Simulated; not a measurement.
# A computed series for NiO: magnetic orders

Consider NiO in the rock salt structure (space group Fm-3m, No. 225; ferromagnetic).

NiO has the cubic space group Fm-3m (No. 225), the rock salt structure, Pearson symbol cF8. Lattice parameters: a = b = c = 4.200 Å, α = β = γ = 90.00°. Ni on 4a sees 6 O at 2.100 Å (octahedral). O on 4b has 6 Ni at 2.100 Å (octahedral). (Neighbours: up to the widest gap in distance over summed covalent radii, below 1.35, at either atom; cation-cation and far metal-metal contacts left out.)
(The calculation used a cell of 2 atoms; values per cell refer to that cell.)

Each order is relaxed in cell and atoms; arrows give the starting signs on the magnetic atoms.

Calculations: PBEsol+U (U_eff on d states: Ni 6.20 eV) (PAW, spin-orbit coupling left out).

Notes on the quantities. energy relative to the base: σ→0; to 0.01 eV only: unlike meshes or grids.

```tsv
change	energy relative to the base	band gap	shortest interatomic distance
base	0 meV/atom	2.04 eV	210.0 pm
↑↓ start, q = (0, 1/2, 1/2), 4 atoms	+6 meV/atom	2.12 eV	210.0 pm
↑↓ start, q = (0, 0, 1/2), 4 atoms	-53 meV/atom	3.03 eV	209.0 pm
non-magnetic	+0.93 eV/atom	zero	204.8 pm
```

The magnetic state is the one reached from the starting moments; the real material's order can differ, and small cells can't hold many antiferromagnetic ones. Whether these cells are dynamically stable was not tested. The base started in Pm-3m and relaxed to Fm-3m at this level. Where the two band edges lie in opposite spin channels, the gap is a spin-flip gap. Spin-polarised in the final run: ↑↓ start, q = (0, 1/2, 1/2), 4 atoms, base and ↑↓ start, q = (0, 0, 1/2), 4 atoms; the other runs are not. In its common phase, real NiO is an antiferromagnetic insulator at low temperature.
